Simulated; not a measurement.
AlP (wurtzite, the less common polytype), cut as (11-20) film, 2 layers, bare; geometry relaxed with PBE. The relaxation kept the symmetry of its start, so a lower minimum of less symmetry isn't excluded. The in-plane lattice is held at the bulk value. The smallest surface cell admits no reconstruction. With PBE the gap on the k-mesh of the run is 2.26 eV. k-points: Γ-centred 4×4×1 mesh; occupations: Fermi-Dirac, 0.020 eV; spin polarisation not allowed. Scalar-relativistic, no spin-orbit coupling.

### Question
What gap does the program with HSE06 give on the same geometry and mesh?

### Answer
3.03 eV, wider by 0.77 eV.
